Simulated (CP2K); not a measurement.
# Input and output of a self-consistent single point for CsCl (P4mm, 2 atoms in the cell) (CP2K)

Computed with PBE, GPW, DZVP-MOLOPT-SR-GTH basis, GTH-PBE potentials (GTH_POTENTIALS) run with CP2K.

Input:

```
&GLOBAL
  PROJECT calc
  RUN_TYPE ENERGY_FORCE
  PRINT_LEVEL MEDIUM
&END GLOBAL
&FORCE_EVAL
  METHOD Quickstep
  STRESS_TENSOR ANALYTICAL
  &DFT
    BASIS_SET_FILE_NAME BASIS_MOLOPT
    POTENTIAL_FILE_NAME GTH_POTENTIALS
    &QS
      METHOD GPW
      EPS_DEFAULT 1E-10
    &END QS
    &MGRID
      CUTOFF 500
      REL_CUTOFF 40
      NGRIDS 5
    &END MGRID
    &SCF
      SCF_GUESS ATOMIC
      EPS_SCF 1E-6
      MAX_SCF 100
      ADDED_MOS 4
      &DIAGONALIZATION
        ALGORITHM STANDARD
      &END DIAGONALIZATION
      &MIXING
        METHOD BROYDEN_MIXING
        ALPHA 0.4
        NBUFFER 8
        BETA 1.5
      &END MIXING
      &SMEAR ON
        METHOD FERMI_DIRAC
        ELECTRONIC_TEMPERATURE [K] 232.09
      &END SMEAR
    &END SCF
    &KPOINTS
      SCHEME MONKHORST-PACK 4 4 4
      GAMMA_CENTERED T
    &END KPOINTS
    &XC
      &XC_FUNCTIONAL PBE
      &END XC_FUNCTIONAL
    &END XC
    &PRINT
      &MO
        EIGENVALUES T
        OCCUPATION_NUMBERS T
        NDIGITS 8
        FILENAME mo
        &EACH
          QS_SCF 0
        &END EACH
        ADD_LAST NUMERIC
      &END MO
      &MULLIKEN ON
      &END MULLIKEN
    &END PRINT
  &END DFT
  &SUBSYS
    &CELL
      A 4.14060000 0.00000000 0.00000000
      B 0.00000000 4.14060000 0.00000000
      C 0.00000000 0.00000000 4.14060000
      PERIODIC XYZ
    &END CELL
    &COORD
      SCALED
      Cs       0.00000000     0.00000000     0.01207600
      Cl       0.50000000     0.50000000     0.50000000
    &END COORD
    &KIND Cs
      BASIS_SET DZVP-MOLOPT-SR-GTH
      POTENTIAL GTH-PBE-q9
    &END KIND
    &KIND Cl
      BASIS_SET DZVP-MOLOPT-SR-GTH
      POTENTIAL GTH-PBE-q7
    &END KIND
  &END SUBSYS
  &PRINT
    &FORCES ON
    &END FORCES
    &STRESS_TENSOR ON
    &END STRESS_TENSOR
  &END PRINT
&END FORCE_EVAL
```

Log, with long lists cut:

```
 GLOBAL| Method name                                                        CP2K
 GLOBAL| Project name                                                       calc
 GLOBAL| Run type                                                   ENERGY_FORCE

 CELL| Volume [angstrom^3]:                                            70.988800
 CELL| Vector a [angstrom]:       4.141     0.000     0.000   |a| =     4.140600
 CELL| Vector b [angstrom]:       0.000     4.141     0.000   |b| =     4.140600
 CELL| Vector c [angstrom]:       0.000     0.000     4.141   |c| =     4.140600
 CELL| Angle (b,c), alpha [degree]:                                    90.000000
 CELL| Angle (a,c), beta  [degree]:                                    90.000000
 CELL| Angle (a,b), gamma [degree]:                                    90.000000
 CELL| Numerically orthorhombic:                                             YES
 CELL| Periodicity                                                           XYZ

 DFT| Spin restricted Kohn-Sham (RKS) calculation                            RKS
 DFT| Multiplicity                                                             1
 DFT| Number of spin states                                                    1
 DFT| Charge                                                                   0
 DFT| XC density smoothing                                                  NONE
 DFT| XC derivatives                                                          PW

 QS| Method:                                                                 GPW
 QS| Density plane wave grid type                        NON-SPHERICAL FULLSPACE
 QS| Number of grid levels:                                                    5
 QS| Density cutoff [a.u.]:                                                250.0
 QS| Multi grid cutoff [a.u.]: 1) grid level                               250.0
   [... lines left out ...]
 BRILLOUIN| Wavefunction type                                            COMPLEX
 BRILLOUIN| List of Kpoints [2 Pi/Bohr]                                       36
 BRILLOUIN| Number           Weight            X              Y              Z
 BRILLOUIN|     1           0.03125       -0.25000       -0.25000       -0.25000
 BRILLOUIN|     2           0.03125       -0.25000       -0.25000        0.00000
 BRILLOUIN|     3           0.03125       -0.25000       -0.25000        0.25000
   [... 33 lines left out ...]
 *******************************************************************************

 Extrapolation method: initial_guess

 Re-scaling the density matrix to get the right number of electrons
                  # Electrons              Trace(P)               Scaling factor
                           16                16.000                        1.000

 Number of electrons:                                                         16
 Number of occupied orbitals:                                                  8
 Number of molecular orbitals:                                                12

 Number of orbital functions:                                                 27
 Number of independent orbital functions:                                     27
 SCF WAVEFUNCTION OPTIMIZATION

  Step     Update method      Time    Convergence         Total energy    Change
     1 NoMix/Diag. 0.40E+00      -     2.05607506       -35.3017899929 -3.53E+01
     2 Broy./Diag. 0.40E+00      -     0.02788902       -34.8204711205  4.81E-01
     3 Broy./Diag. 0.40E+00      -     0.08348065       -35.1104175877 -2.90E-01
     4 Broy./Diag. 0.40E+00      -     0.04702567       -35.3032600074 -1.93E-01
     5 Broy./Diag. 0.40E+00      -     0.02867681       -35.2650439402  3.82E-02
     6 Broy./Diag. 0.40E+00      -     0.01140583       -35.2572742000  7.77E-03
     7 Broy./Diag. 0.40E+00      -     0.00410059       -35.2460456933  1.12E-02
   [... 3 lines left out ...]
    11 Broy./Diag. 0.40E+00      -     0.00015685       -35.2461082250  6.13E-04
    12 Broy./Diag. 0.40E+00      -     0.00003058       -35.2460530372  5.52E-05
    13 Broy./Diag. 0.40E+00      -     0.00001030       -35.2460384477  1.46E-05
    14 Broy./Diag. 0.40E+00      -     0.00000172       -35.2460428380 -4.39E-06
    15 Broy./Diag. 0.40E+00      -     0.00000079       -35.2460432743 -4.36E-07
  *** SCF run converged in    15 steps ***

  Electronic density on regular grids:        -16.0000000000        0.0000000000
  Core density on regular grids:               15.9999999981       -0.0000000019
  Total charge density on r-space grids:       -0.0000000019
  Total charge density g-space grids:          -0.0000000019

  Overlap energy of the core charge distribution:               0.00000000000000
  Self energy of the core charge distribution:                -76.02798656344766
  Core Hamiltonian energy:                                     16.08406128155082
  Hartree energy:                                              30.88381123618687
  Exchange-correlation energy:                                 -6.18592922855046
  Electronic entropic energy:                                  -0.00000000000000
  Fermi energy:                                                 0.16111810154296

  Total energy:                                               -35.24604327426043
  Total energy (extrapolated to T->0):                        -35.24604327426043

                     Mulliken Population Analysis

 #  Atom  Element  Kind  Atomic population                           Net charge
       1     Cs       1          8.349369                              0.650631
       2     Cl       2          7.650631                             -0.650631
 # Total charge                             16.000000                  0.000000

 ENERGY| Total FORCE_EVAL ( QS ) energy [hartree]            -35.246041748864556

 FORCES| Atomic forces [hartree/bohr]
 FORCES|   Atom     x               y               z               |f|
 FORCES|      1  4.90654134E-12  4.92067257E-12 -8.81025353E-04   8.81025353E-04
 FORCES|      2 -2.88549524E-12 -2.90318194E-12  8.86763697E-04   8.86763697E-04
 FORCES| Sum     2.02104610E-12  2.01749064E-12  5.73834407E-06
 FORCES| Total atomic force                                       5.73834407E-06

 STRESS| Analytical stress tensor [bar]
 STRESS|                        x                   y                   z
 STRESS|      x        7.78462842765E+03   7.63334582085E-06   5.57330703844E-06
 STRESS|      y        7.63334582085E-06   7.78462785176E+03   5.57004850192E-06
 STRESS|      z        5.57330703844E-06   5.57004850192E-06   7.73169950013E+03
 STRESS| 1/3 Trace                                             7.76698525985E+03
```

The run converged in 15 iterations.

The starting cell has typed, rounded lattice constants, without a prior relaxation at this level. Its lattice was rescaled by up to half a per cent. One atom was moved a little off its site on purpose. Values carry the incompleteness of an atom-centred basis.
